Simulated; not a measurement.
Cubic perovskite KNiF3, treated with PBEsol (PAW).

Settings: plane-wave cutoff 520 eV, 8×8×8 k mesh, Fermi–Dirac smearing 0.01 eV, spin-polarised with parallel moments, scalar-relativistic PAW data made under PBE.

Pressure at four volumes; x = ln(V/12.812 Å³). One pressure is withheld.

| V (Å³/atom) | x | P (GPa) |
|---|---|---|
| 12.044 | -0.0618 | 6.11 |
| 12.812 | 0.0000 | 0.00 |
| 13.325 | 0.0393 | -3.05 |
| 13.581 | 0.0583 | ? |

Q: Pass a parabola P(x) through the three rows shown, estimate the bulk modulus and its pressure derivative near zero pressure, and predict the withheld pressure.

A: Slopes between the rows: (0.00 − (6.11))/(0.0000 − (-0.0618)) = -98.87 and (-3.05 − (0.00))/(0.0393 − (0.0000)) = -77.61 GPa. Their difference over the span 0.1011 is c = 21.26/0.1011 = 210.3 GPa, so P(x) = 6.11 + (-98.87)(x − (-0.0618)) + 210.3 (x − (-0.0618))(x − (0.0000)). At the middle row B = −dP/dx = −[-98.87 + 210.3 × 0.0618] = 85.9 GPa, and B′ = dB/dP = 2c/B = 4.9. At x = 0.0583 the parabola gives -4.29 GPa; the run gives -4.33 GPa. The Birch–Murnaghan fit to the energies at all volumes has B0 = 85.3 GPa and B′ = 4.7.

Note: the parallel order was assumed, whereas real KNiF3 is an antiferromagnet at low temperature; the cell was held cubic at every volume, with no atoms relaxed, so distortions were not tested; without U or exact exchange, gaps and moments of open d shells tend to come out too small.
